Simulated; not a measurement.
Crystal: AgI (F-43m, zinc blende, 2 atoms a cell, 35.4 Å³ an atom); both levels run on this one cell.

Complex bands along the normal of (111) by the program (plane waves, PAW, no spin-orbit coupling). r2SCAN gives a gap of 1.82 eV and a slowest mid-gap decay of 0.152 1/Å.

### Question
What does PBE give on the same cell, and what does that do to the current through 2 nm?

### Answer
Gap 1.34 eV, κ = 0.121 1/Å. The mid-gap transmission through 2 nm changes by exp(2 × 20 × (0.152 − 0.121)) = a factor of 3.5 against r2SCAN.

The program is a code for electronic structure.
